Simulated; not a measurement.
Start of a relaxation of (ZnO)6/(CdO)2 wurtzite (10-10) superlattice on CdO (CdO held in this type, which need not be the stable form):

```
CELL_PARAMETERS angstrom
      3.66995     0.00000     0.00000
      0.00000     5.79656     0.00000
      0.00000     0.00000    22.11357
ATOMIC_POSITIONS crystal
  Zn 0.00000 0.00000 0.00000
  O  0.00000 0.37600 0.00000
  Zn 0.50000 0.50000 0.03959
  O  0.50000 0.87600 0.03959
  Zn 0.50000 0.00000 0.11876
  O  0.50000 0.37600 0.11876
  Zn 0.00000 0.50000 0.15834
  O  0.00000 0.87600 0.15834
  Zn 0.00000 0.00000 0.23752
  O  0.00000 0.37600 0.23752
  Zn 0.50000 0.50000 0.27710
  O  0.50000 0.87600 0.27710
  Zn 0.50000 0.00000 0.35627
  O  0.50000 0.37600 0.35627
  Zn 0.00000 0.50000 0.39586
  O  0.00000 0.87600 0.39586
  Zn 0.00000 0.00000 0.47503
  O  0.00000 0.37600 0.47503
  Zn 0.50000 0.50000 0.51462
  O  0.50000 0.87600 0.51462
  Zn 0.50000 0.00000 0.59379
  O  0.50000 0.37600 0.59379
  Zn 0.00000 0.50000 0.63338
  O  0.00000 0.87600 0.63338
  Cd 0.00000 0.00000 0.72087
  O  0.00000 0.37600 0.72087
  Cd 0.50000 0.50000 0.76878
  O  0.50000 0.87600 0.76878
  Cd 0.50000 0.00000 0.86460
  O  0.50000 0.37600 0.86460
  Cd 0.00000 0.50000 0.91251
  O  0.00000 0.87600 0.91251
```

Computed with PBE (plane waves to 420 eV, PAW). Spin–orbit coupling is left out. Its k-point mesh 9×5×2, Fermi–Dirac width 0.01 eV.

Held fixed: cell quantities a, b, angles; free forces relaxed under 0.02 eV/Å.

**Question.** What does it relax into, and how much energy is released?

**Answer.** The energy falls by 1.171 eV, and the end has space group Pmc2_1, which the start had and the run cannot lower.

```
CELL_PARAMETERS angstrom
      3.66995     0.00000     0.00000
      0.00000     5.79656     0.00000
      0.00000     0.00000    21.62351
ATOMIC_POSITIONS crystal
  Zn 0.00000 0.00500 0.00340
  O  0.00000 0.36491 0.00934
  Zn 0.50000 0.50132 0.04100
  O  0.50000 0.86412 0.03526
  Zn 0.50000 0.99535 0.12168
  O  0.50000 0.36269 0.12640
  Zn 0.00000 0.49521 0.15787
  O  0.00000 0.86234 0.15365
  Zn 0.00000 0.99467 0.23993
  O  0.00000 0.36189 0.24400
  Zn 0.50000 0.49468 0.27555
  O  0.50000 0.86184 0.27160
  Zn 0.50000 0.99468 0.35782
  O  0.50000 0.36184 0.36178
  Zn 0.00000 0.49467 0.39345
  O  0.00000 0.86189 0.38938
  Zn 0.00000 0.99521 0.47551
  O  0.00000 0.36234 0.47972
  Zn 0.50000 0.49535 0.51170
  O  0.50000 0.86269 0.50698
  Zn 0.50000 0.00132 0.59238
  O  0.50000 0.36412 0.59812
  Zn 0.00000 0.50500 0.62998
  O  0.00000 0.86491 0.62404
  Cd 0.00000 0.01706 0.71993
  O  0.00000 0.40400 0.71774
  Cd 0.50000 0.51823 0.76638
  O  0.50000 0.90469 0.76891
  Cd 0.50000 0.01823 0.86700
  O  0.50000 0.40469 0.86447
  Cd 0.00000 0.51706 0.91345
  O  0.00000 0.90400 0.91564
```
